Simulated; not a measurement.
A self-consistent single point of ZnF2 (P4_2/mnm, 6 atoms in the cell) with the unnamed code

Computed with LDA (PW92), default PAW files made with PBE (plane waves; the unnamed code).

The input file:

Unnamed-code input:
```yaml
# ZnF2
crystal:
  lattice:
    - [4.67650000, 0.00000000, 0.00000000]
    - [0.00000000, 4.67650000, 0.00000000]
    - [0.00000000, 0.00000000, 3.11435000]
  atoms:
    - { symbol: Zn, position: [0.00000000, 0.00000000, 0.00000000] }
    - { symbol: Zn, position: [0.50000000, 0.50000000, 0.50000000] }
    - { symbol: F, position: [0.30300000, 0.30300000, 0.00000000] }
    - { symbol: F, position: [0.80300000, 0.19700000, 0.50000000] }
    - { symbol: F, position: [0.19700000, 0.80300000, 0.50000000] }
    - { symbol: F, position: [0.69700000, 0.69700000, 0.00000000] }
basis:
  ecutwfc: 420.0
kpoints:
  mp_grid: { grid: [5, 5, 8] }
hamiltonian:
  xc: lda
  pseudopotentials: { kind: paw }
scf:
  occupations: { method: fermi_dirac, width: 0.01 }
output:
  forces: true
  eigenvalues: true
  stress: true
```

Output, abridged:

```
WARN dft: RAYON_NUM_THREADS=1 ignored (pool sized by the plan → 1); use --threads N
Pseudopotentials: kind: paw
Pseudopotential: Zn, paw, valence charge 12
Pseudopotential: F, paw, valence charge 7
Crystal: 6 atoms, lattice volume = 68.110 Å³
Basis set: ecut = 420 eV, 1323 PW (Γ)
Bands: 32, of which v1, the nominal top of the filled ones, is band 26 counted from 1 (25 counted from 0)
Symmetry: 16 space group operations
Space group: P42/mnm (ITA 136), of the structure as read, at distance tolerance 4.1e-5 Å
k-points: 30 of 200
PAW frozen core: Zn, regenerated for the run's functional, and the local potential with it
PAW frozen core: F, regenerated for the run's functional, and the local potential with it
Initial density: superposition of atomic densities (neutral atoms: chi_scale 0, normalization atom), corrected by the library's trained network
Initial wavefunctions: pseudopotential atomic-orbital guess
Eigensolver: davidson
Functional: x = slater, c = lda
SCF iter   1: F=—  HF=-9670.329720 eV  |F-HF|=—  |Δ(HF+E_count)|=         —  Δρ=2.31e-2  dr2=2.45e-1  ethr=1.77e-3  ⟨swp⟩=6.1  Hψ=4191  notcnv=0
all-band conjugate gradients solve this SCF's bands
preconditioner: auto → Resta (q_TF=auto, 2.608 Å⁻¹)
SCF iter   2: F=—  HF=-9670.256789 eV  |F-HF|=—  |Δ(HF+E_count)|=   7.29e-2  Δρ=4.68e-3  dr2=5.36e-3  ethr=4.70e-4  ⟨swp⟩=2.5  Hψ=2014  notcnv=0  defer=57
SCF iter   3: F=—  HF=-9670.255601 eV  |F-HF|=—  |Δ(HF+E_count)|=   1.19e-3  Δρ=2.44e-3  dr2=2.06e-3  ethr=1.03e-5  ⟨swp⟩=2.0  Hψ=1026  notcnv=0  defer=57
SCF iter   4: F=—  HF=-9670.255028 eV  |F-HF|=—  |Δ(HF+E_count)|=   5.74e-4  Δρ=3.02e-4  dr2=3.14e-5  ethr=3.96e-6  ⟨swp⟩=3.0  Hψ=1499  notcnv=0  defer=57
SCF iter   5: F=—  HF=-9670.255036 eV  |F-HF|=—  |Δ(HF+E_count)|=   8.38e-6  Δρ=1.48e-4  dr2=1.11e-5  ethr=6.04e-8  ⟨swp⟩=2.0  Hψ=1563  notcnv=0  defer=57
SCF iter   6: F=—  HF=-9670.255033 eV  |F-HF|=—  |Δ(HF+E_count)|=   3.16e-6  Δρ=3.94e-5  dr2=7.91e-7  ethr=2.14e-8  ⟨swp⟩=2.0  Hψ=1557  notcnv=0  defer=57
SCF iter   7: F=-9670.255033 eV  HF=-9670.255033 eV  |F-HF|=1.04e-8  |Δ(HF+E_count)|=   6.80e-8  Δρ=7.16e-6  dr2=4.51e-8  ethr=1.92e-10  ⟨swp⟩=8.2  Hψ=4076  notcnv=0
SCF 1 converged in 7 iterations: F = -9670.255033 eV  dr2 = 4.51e-8
SCF converged after 7 iterations
Free energy (F): -9670.255033 eV
Harris-Foulkes:  -9670.255033 eV  (|F-HF|=1.04e-8)
Internal energy: -9670.255033 eV  (E = F + TS)
E sigma→0 (E₀):  -9670.255033 eV
Fermi energy:    5.247120 eV
--- Per-component energies (eV) ---
  E_band       = -115.002022
  E_kinetic    = 1082.055694
  E_local      = -5727.652747  (includes V_loc(G=0)·N_el)
  E_nonlocal   = 1557.387661
  E_hartree    = 2286.523885
  E_xc         = -577.576968
  E_vxc        = -504.395595  (∫ρ·V_xc dr)
  E_paw        = -4281.104824  (= ΣΔE_a)
  E_vpaw       = -1095.459841  (= ΣTr[D̂ρ^β])
  E_aug_tail   = 0.007437  (compensation charges beyond the density's cutoff)
  E_ewald      = -4013.462461
  E_core_change = 3.567290  (= ΣΔE_core)
  E_smearing   = -0.000000  (= −TS)
  E_closure    = -0.000000  (closes the sum)
  Σ components = -9670.255033   (vs F -9670.255033, Δ=0.00e0)
--- Forces (eV/Å), atoms counted from 1 ---
  atom   1  Zn     0.00000000    -0.00000000     0.00000000
  atom   2  Zn     0.00000000     0.00000000     0.00000000
  atom   3  F      0.04112121     0.04112121     0.00000000
  atom   4  F      0.04112121    -0.04112121     0.00000000
  atom   5  F     -0.04112121     0.04112121     0.00000000
  atom   6  F     -0.04112121    -0.04112121     0.00000000
  max |Σ_I F_I| component: 2.08e-17 eV/Å
--- Stress (GPa, compression-positive) ---
       -3.396185       0.000000       0.000000
        0.000000      -3.396185       0.000000
        0.000000       0.000000      -3.990009
  P = ⅓ Tr σ = -3.5941 GPa (-35.941 kbar)
  The stress holds the Pulay correction. Without it, at fixed plane waves, as pw.x and ABINIT print it: P = -4.7429 GPa
--- Band table (eV; the first three rows and the last of 30) ---
  k-point 0: bands = ["-18.0814", "-17.2199", "-17.2199", "-17.1740", "-2.9359", "-2.0009", "-1.1846", "-1.1846", "-1.1713", "0.0205", "0.0205", "0.1830", "0.3448", "0.4235", "0.4598", "0.4598", "0.5117", "0.9633", "1.4338", "1.8620", "1.9723", [...]
  k-point 1: bands = ["-18.0242", "-17.2120", "-17.2120", "-17.1811", "-2.8071", "-1.9485", "-1.2233", "-1.2233", "-1.0756", "-0.2669", "0.1558", "0.1558", "0.2291", "0.3674", "0.3674", "0.4238", "0.5135", "1.1480", "1.2774", "1.8455", "1.9952", [...]
  k-point 2: bands = ["-17.8687", "-17.2144", "-17.1927", "-17.1927", "-2.4549", "-1.8221", "-1.2301", "-1.2301", "-0.9113", "-0.8051", "-0.2685", "0.0917", "0.0917", "0.3993", "0.4262", "0.4262", "0.5023", "0.8254", "1.6469", "1.8039", "2.0163", [...]
  k-point 29: bands = ["-17.4080", "-17.3948", "-17.2175", "-17.2034", "-2.1627", "-2.0859", "-1.4603", "-1.3259", "-1.1244", "-0.8565", "-0.6899", "-0.6422", "0.1888", "0.2176", "0.5722", "0.5750", "0.7815", "0.8627", "1.7236", "1.8687", "1.9849", [...]
```

The run converged in 7 iterations.

The starting cell has typed, rounded lattice constants, without a prior relaxation at this level. Its lattice was rescaled by up to half a per cent. With a pressure of about -4 GPa the cell is away from its equilibrium volume at this level. The unnamed code's pressure includes its estimate of the finite-basis (Pulay) stress. Without the estimate this run gives -4.74 GPa.
